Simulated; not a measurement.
# CdSe, response to strain

Base system: CdSe in the wurtzite structure (space group P6_3mc, No. 186; a = 4.302 Å, c = 7.021 Å). Axes: x lies along a and z along c of the hexagonal cell.

Strains are applied to the cell and any free atomic positions relax; under biaxial strain the out-of-plane vector relaxes too.

Level of theory: PBEsol, spin-orbit coupling left out.

| variant | out-of-plane strain | electron mass | width of the top valence band |
|---|---|---|---|
| base | – | 0.055 mₑ (at Γ) | 1.75 eV |
| biaxial strain +0.60 %, plane normal [001], relaxed out of plane | -0.54 % | 0.052 mₑ out of plane, 0.055 mₑ in plane (at Γ) | 1.71 eV |
| biaxial strain +1.20 %, plane normal [001], relaxed out of plane | -1.08 % | 0.050 mₑ out of plane, 0.055 mₑ in plane (at Γ) | 1.71 eV |
| biaxial strain +1.80 %, plane normal [001], relaxed out of plane | -1.62 % | 0.048 mₑ out of plane, 0.054 mₑ in plane (at Γ) | 1.71 eV |
| biaxial strain +2.40 %, plane normal [001], relaxed out of plane | -2.17 % | 0.046 mₑ out of plane, 0.054 mₑ in plane (at Γ) | 1.70 eV |
| biaxial strain +3.00 %, plane normal [001], relaxed out of plane | -2.71 % | 0.044 mₑ out of plane, 0.054 mₑ in plane (at Γ) | 1.69 eV |

The levels and masses belong to the bands next to the band gap. Effective masses come from finite differences of ±0.01 Å⁻¹. No phonon test of stability was made.
